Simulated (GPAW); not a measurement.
GPAW run on Hf (P6_3/mmc, 2 atoms in the cell): self-consistent single point.

Method: PBE, GPAW PAW datasets PBE (gpaw-data 1.0.1) (plane waves; GPAW 25.7.0).

The change in words: the bulk crystal; kpts: 6 6 1 → 23 23 13. Reference geometry, a two-layer (001) slab of Hf in vacuum:
```yaml
crystal:
  lattice:
    - [3.20595, 0.00000, 0.00000]
    - [-1.60298, 2.77643, 0.00000]
    - [0.00000, 0.00000, 16.53760]
  atoms:
    - { symbol: Hf, position: [0.66667, 0.33333, 0.42328] }
    - { symbol: Hf, position: [0.33333, 0.66667, 0.57672] }
```

Reference input (self-consistent single point, DFT PBE, plane waves, GPAW PAW datasets PBE (gpaw-data 1.0.1)): mode = pw; ecut = 600 eV; xc = PBE; kpts = 6 6 1; mesh shift (steps) = 0 0 0; occupations.name = fermi-dirac; occupations.width = 0.1 eV; nbands = -8; convergence.density = 1e-05 e/electron; convergence.energy = 1e-05 eV/electron; symmetry.symmorphic = false; symmetry.tolerance = 0.0005. This run's input differs from it in these lines:

```diff
@@ -5,7 +5,7 @@
 atoms = Atoms(['Hf', 'Hf'],
-              cell=[[3.205950, 0.000000, 0.000000],
-                    [-1.602975, 2.776434, 0.000000],
-                    [0.000000, 0.000000, 16.537596]],
-              scaled_positions=[[0.666667, 0.333333, 0.423278],
-                                [0.333333, 0.666667, 0.576722]],
+              cell=[[1.602975, -2.776434, 0.000000],
+                    [1.602975, 2.776434, 0.000000],
+                    [0.000000, 0.000000, 5.075250]],
+              scaled_positions=[[0.333333, 0.666667, 0.250000],
+                                [0.666667, 0.333333, 0.750000]],
               pbc=True)
@@ -14,3 +14,3 @@
             xc='PBE',
-            kpts={'size': (6, 6, 1), 'gamma': True},
+            kpts=(23, 23, 13),
             occupations={'name': 'fermi-dirac', 'width': 0.1},
```

Output (repeated stretches shortened):

```
     iter     time        total  log10-change:
                         energy   eigst   dens
iter:   1 --:--:--   -15.237519
iter:   2 --:--:--   -15.216273   -1.64  -1.30
iter:   3 --:--:--   -15.057862   -1.06  -1.33
iter:   4 --:--:--   -15.060279   -2.36  -2.16
iter:   5 --:--:--   -15.031944   -2.87  -2.14
iter:   6 --:--:--   -15.031508   -2.60  -2.30
iter:   7 --:--:--   -15.031366   -4.38  -3.05
iter:   8 --:--:--   -15.031338c  -4.21  -2.87
iter:   9 --:--:--   -15.031289c  -5.54  -3.40
iter:  10 --:--:--   -15.031281c  -6.55  -3.80
iter:  11 --:--:--   -15.031280c  -6.57  -3.91
iter:  12 --:--:--   -15.031277c  -6.69  -4.33
iter:  13 --:--:--   -15.031278c  -8.31c -4.74
iter:  14 --:--:--   -15.031277c  -7.82c -4.75
iter:  15 --:--:--   -15.031277c  -8.54c -4.85
iter:  16 --:--:--   -15.031276c  -8.83c -4.96
iter:  17 --:--:--   -15.031276c  -9.79c -5.00c
Converged after 17 iterations.

Dipole moment: (-0.000000, -0.000000, 0.000000) |e|*Ang

Energy contributions relative to reference atoms: (reference = -819772.230551)

Kinetic:        +13.311410
Potential:      -12.980638
External:        +0.000000
XC:             -14.350931
Entropy (-ST):   -0.056084
Local:           -0.983074
SIC:             +0.000000
--------------------------
Free energy:    -15.059318
Extrapolated:   -15.031276

Showing only first 2 kpts
 Kpt  Band  Eigenvalues  Occupancy
  0    10     10.43019    0.00545
  0    11     11.03713    0.00001
  0    12     11.03713    0.00001
  0    13     11.30661    0.00000

  1    10     10.35165    0.01192
  1    11     11.00272    0.00002
  1    12     11.00273    0.00002
  1    13     11.25855    0.00000

Fermi level: 9.83996

No gap
No difference between direct/indirect transitions
Energy (eV): -15.031276

Forces in eV/Ang:
  0 Hf    0.00000    0.00000    0.00000
  1 Hf   -0.00000   -0.00000    0.00000

Stress tensor:
    -0.000870    -0.000000     0.000000
    -0.000000    -0.000870     0.000000
     0.000000     0.000000    -0.000292
Stress (GPa, Voigt): [-0.1394 -0.1394 -0.0468  0.      0.     -0.    ]
```

The run converged in 17 iterations. GPAW prints stress with tension positive. Against the reference run on the slab the free energy drops by 1.01 eV/atom and the largest force goes from 1.088 to 0.000 eV/Å.

The starting cell has typed, rounded lattice constants, without a prior relaxation at this level. Its lattice was rescaled by up to half a per cent.

Cost on one core of a shared machine: roughly 4 min.
